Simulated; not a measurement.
Consider BaTiO3 (space group R3m, No. 160; a = 5.6353 Å, c = 6.9259 Å (hexagonal axes)).

One thing is altered: a hydrostatic pressure of 7.5 GPa.

Levels (PAW, earlier PAW set): PBEsol (420 eV, scalar-relativistic without spin-orbit coupling); HSE06 (420 eV, spin-orbit coupling left out); PBEsol+SOC (420 eV, noncollinear with spin-orbit coupling).

One geometry, relaxed with PBEsol, under each level:

```tsv
level	band gap	lowest conduction level above the VBM at special points	electron mass	pressure
PBEsol	1.99 eV	Γ 1.99 eV; L 2.15 eV; S₂ 3.93 eV	–	7.50 GPa
HSE06	?	?	–	–
PBEsol+SOC	1.98 eV	Γ 1.98 eV; L 2.15 eV; S₂ 3.92 eV; S₀ 3.92 eV	0.55 mₑ along c, 0.65 mₑ across (at Γ)	7.50 GPa
```

Give the withheld HSE06 results.


- HSE06, band gap: 3.48 eV
- HSE06, lowest conduction level above the VBM at special points: Γ 3.48 eV; L 3.65 eV; S₂ 5.57 eV

Single points use the geometry relaxed with PBEsol. HSE06 gaps are upper bounds (no full band path). The spin-orbit shifts are approximate. Load acts through the strain it causes; cell and atoms are relaxed under it. Masses are band curvatures over ±0.01 Å⁻¹ around the edge. No phonon test of stability was made. No other phases were tried under pressure. The runs without spin-orbit coupling are not spin-polarised. This is not the structure that BaTiO3 has at room temperature and ambient pressure.
